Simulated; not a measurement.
The starting structures come from a database of crystals and need not be the phases stable at ambient conditions.

By PBEsol, the system below comes out a metal.

Number of open channels a spin (the run has no spin polarisation) at the Fermi level over the two-dimensional zone of AlRu (Pm-3m, CsCl type, 2 atoms a cell, 13.3 Å³ an atom), current along the normal of (111), in fractions of the in-plane reciprocal vectors; no spin-orbit coupling.

Method: PBEsol (plane waves, PAW).

```
|111333311133331111133311133311|
|115555531135555511111311113111|
|335555656666565555333300000033|
|335556656686656655533310000013|
|335566556555565566553311000011|
|113655556668666555563111100011|
|311566566666666666566511333133|
|333568566666666666658653333113|
|335666588668888866885666533313|
|335556568668999986686565553311|
|115556566668999999866665655511|
|115556556668999999986665565551|
|111555656666899999986666565551|
|111355656666689999986666656553|
|331333566658866888886688566653|
|331133335685666666666666586533|
|333133311566566666666666566511|
|111001111156666666886666666511|
|311000011335566556555565566553|
|331000001333555665668665665553|
|333000000333355556566665655553|
|331100000113335555565556555553|
|111333111333111113333111333311|
|111333311333311111333311333311|
```
Scale: ten equal steps from 0 (start of '0') to 6 (end of '9'), in the order '0123456789'; x runs from -0.500 to 0.467, y from -0.500 (bottom) to 0.467 (top).

Task: The cell's area is 15.41 Å². Estimate the mean number of channels and the conductance per area of one spin.

Result: Mean 2.77 channels, 6 % of the zone closed; G/A = 3.874 × 10⁻⁵ S × 2.77 / 15.41 Å² = 0.70 × 10¹⁵ S/m².
